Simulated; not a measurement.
A run: TiSi2 with a change (strain tensor (xx, yy, zz, yz, xz, xy) = (+1.88, +0.63, −0.03, −0.43, +0.74, −0.03) %); PBE, PAW, 420 eV (no spin-orbit coupling), earlier PAW set.

Input:

Input:
```yaml
crystal:
  lattice:
    - [1.8083359477, -6.8257815942, 0.0422848086]
    - [1.8042664358, 6.8247178126, -0.0160448619]
    - [0.0264897284, -0.01539268, 3.5786191164]
  atoms:
    - { symbol: Si, position: [0.9408388252, 0.0591611748, 0.75] }
    - { symbol: Si, position: [0.0591611748, 0.9408388252, 0.25] }
    - { symbol: Si, position: [0.2502792407, 0.7497207593, 0.75] }
    - { symbol: Si, position: [0.7497207593, 0.2502792407, 0.25] }
    - { symbol: Ti, position: [0.6032003434, 0.3967996566, 0.75] }
    - { symbol: Ti, position: [0.3967996566, 0.6032003434, 0.25] }
basis: { ecutwfc: 420, ecutrho_ratio: 4, xc_grid: 2, fft_grid_basis: typed }
kpoints: { mp_grid: { grid: [14, 14, 13] } }
hamiltonian:
  xc: pbe
  dispersion: none
  pseudopotentials: { paw: { folder: ./paw }, kind: paw }
scf: { occupations: { method: fermi_dirac, width: 0.05 }, convergence: { dr2_threshold: 0.0000000006 } }
relax: { f_tol: 0.005, max_steps: 50 }
output: { forces: true, stress: true }
checkpoint: { write: state.ck, write_every: 1000 }
```

Output (explanatory and most iteration lines left out):

```
Relaxation: its limit of steps is 50 (relax.max_steps)
Pseudopotential: Si, paw, valence charge 4
Pseudopotential: Ti, paw, valence charge 12
Crystal: 6 atoms, lattice volume = 88.231 Å³
Basis set: ecut = 420 eV, 1717 PW (Γ), exchange–correlation on 96×96×48 points (8 copies of the dense FFT grid, shifted against one another)
Bands: 26, of which v1, the nominal top of the filled ones, is band 20 counted from 1 (19 counted from 0)
Symmetry: 2 space group operations
Space group: P-1 (ITA 2), of the structure as read, at distance tolerance 4.5e-5 Å
k-points: 1276 of 2548
Functional: x = pbe(κ = 0.804, μ = 0.2195149727645171), c = pbe(β = 0.06672455060314922)
SCF iter   1: F=—  HF=-7546.452349 eV  |F-HF|=—  |Δ(HF+E_count)|=         —  Δρ=3.43e-2  dr2=2.22e0  ethr=3.10e-3  ⟨swp⟩=6.4  Hψ=159203  notcnv=0
SCF iter   2: F=—  HF=-7546.141254 eV  |F-HF|=—  |Δ(HF+E_count)|=   3.11e-1  Δρ=2.15e-2  dr2=8.55e-1  ethr=3.10e-3  ⟨swp⟩=1.4  Hψ=44059  notcnv=0  defer=1
SCF 1 converged in 10 iterations: F = -7545.937704 eV  dr2 = 1.85e-11
relax step   1: F+E_penalty+E_count = -7545.93770435 eV  Δ(F+E_penalty+E_count) = +0.000e0 eV  max|allowed force component| = 4.731e-2 eV/Å  Δτ_max = 0.0000 Å  (10 SCF iters, accepted)
Crystal: 6 atoms, lattice volume = 88.231 Å³
SCF iter   1: F=—  HF=-7545.938224 eV  |F-HF|=—  |Δ(HF+E_count)|=         —  Δρ=4.41e-4  dr2=7.05e-4  ethr=1.73e-6  ⟨swp⟩=1.0  Hψ=97332  notcnv=0  defer=147
SCF iter   2: F=—  HF=-7545.938148 eV  |F-HF|=—  |Δ(HF+E_count)|=   7.61e-5  Δρ=2.63e-4  dr2=3.05e-4  ethr=1.73e-6  ⟨swp⟩=1.0  Hψ=33030  notcnv=0  defer=147
SCF 2 converged in 7 iterations: F = -7545.938110 eV  dr2 = 7.08e-11
relax step   2: F+E_penalty+E_count = -7545.93810957 eV  Δ(F+E_penalty+E_count) = -4.052e-4 eV  max|allowed force component| = 1.901e-2 eV/Å  Δτ_max = 0.0045 Å  (7 SCF iters, accepted)
Crystal: 6 atoms, lattice volume = 88.231 Å³
SCF iter   1: F=—  HF=-7545.938166 eV  |F-HF|=—  |Δ(HF+E_count)|=         —  Δρ=1.65e-4  dr2=1.17e-4  ethr=2.78e-6  ⟨swp⟩=2.0  Hψ=63724  notcnv=0  defer=146
SCF iter   2: F=—  HF=-7545.938155 eV  |F-HF|=—  |Δ(HF+E_count)|=   1.13e-5  Δρ=9.86e-5  dr2=5.01e-5  ethr=2.93e-7  ⟨swp⟩=1.0  Hψ=43385  notcnv=0  defer=145
SCF 3 converged in 6 iterations: F = -7545.938165 eV  dr2 = 1.40e-10
relax step   3: F+E_penalty+E_count = -7545.93816498 eV  Δ(F+E_penalty+E_count) = -5.541e-5 eV  max|allowed force component| = 1.843e-3 eV/Å  Δτ_max = 0.0017 Å  (6 SCF iters, accepted)
SCF converged after 6 iterations
Free energy (F): -7545.938165 eV
Internal energy: -7545.924365 eV  (E = F + TS)
E sigma→0 (E₀):  -7545.931265 eV
Entropy (-TS):   -0.013799 eV (-2.300 meV/atom)
Fermi energy:    12.378028 eV
--- Forces (eV/Å), atoms counted from 1 ---
  atom   1  Si     0.00017127     0.00166420    -0.00026924
  atom   2  Si    -0.00017127    -0.00166420     0.00026924
  atom   3  Si     0.00032675    -0.00069941     0.00059500
  atom   4  Si    -0.00032675     0.00069941    -0.00059500
  atom   5  Ti    -0.00036801    -0.00184349    -0.00148089
  atom   6  Ti     0.00036801     0.00184349     0.00148089
--- Stress (GPa, compression-positive) ---
       -4.937724       0.045134      -1.762619
        0.045134      -2.170540       0.968076
       -1.762619       0.968076      -1.922203
  P = ⅓ Tr σ = -3.0102 GPa (-30.102 kbar)
--- Relaxed structure (3 steps of the walk, 3 accepted, 0 SCFs on fresh bases) ---
  atoms:
    - { symbol: Si, position: [0.9408169247751897, 0.0591605533524325, 0.7505847860173714] }
    - { symbol: Si, position: [0.05918307522480996, 0.9408394466475674, 0.24941521398262823] }
    - { symbol: Si, position: [0.24985641603728156, 0.7502020822120994, 0.7500651164712869] }
    - { symbol: Si, position: [0.7501435839627184, 0.24979791778790048, 0.24993488352871276] }
    - { symbol: Ti, position: [0.6034521428543888, 0.39676744077371845, 0.7504128469627421] }
    - { symbol: Ti, position: [0.3965478571456111, 0.6032325592262815, 0.24958715303725773] }
```

Without a gap, meshes like the base's 14×14×13 leave anisotropic stresses uncertain by several tenths of a GPa, and small strain energies with them. Whether these cells are dynamically stable was not tested. All final runs are without spin polarisation. The cell was made from TiSi₂ (space group Cmcm, No. 63) by this change: strain tensor (xx, yy, zz, yz, xz, xy) = (+1.88, +0.63, −0.03, −0.43, +0.74, −0.03) %.
